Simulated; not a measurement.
Base system: GaN in the zinc blende structure (space group F-43m, No. 216; a = 4.498 Å).

Modification: hole doping at 7.0×10^21 cm⁻³ (0.159 per cell), with a uniform compensating background at fixed cell and a 300 K Fermi–Dirac width.

Calculations: Kohn–Sham DFT with the PBEsol functional, run with PAW and 420 eV plane waves, without spin-orbit coupling.

Base, band edges from the VBM (valence, conduction): X -2.75, 3.22; W -3.72, 6.12; L -0.98, 4.59; Γ 0.00, 1.70; K -2.21, 4.88; U -2.21, 4.88 eV.

Question: Give the band edges at the high-symmetry points of the new zone, measured from its valence-band maximum.

Answer: 
```json
[
 {"point": "Γ", "valence edge (eV)": "0.00", "conduction edge (eV)": "1.86"},
 {"point": "X", "valence edge (eV)": "-2.68", "conduction edge (eV)": "3.50"},
 {"point": "U", "valence edge (eV)": "-2.16", "conduction edge (eV)": "5.14"},
 {"point": "K", "valence edge (eV)": "-2.16", "conduction edge (eV)": "5.14"},
 {"point": "L", "valence edge (eV)": "-0.96", "conduction edge (eV)": "4.79"},
 {"point": "W", "valence edge (eV)": "-3.60", "conduction edge (eV)": "6.32"}
]
```

The gap is 1.86 eV, direct at Γ.

Charged cell with a jellium background: band edges are those of the host's band count, energies are not comparable with the neutral cell, and many-body gap narrowing is missing. Stability against distortions was not tested. This is not the structure that GaN has at room temperature and ambient pressure.
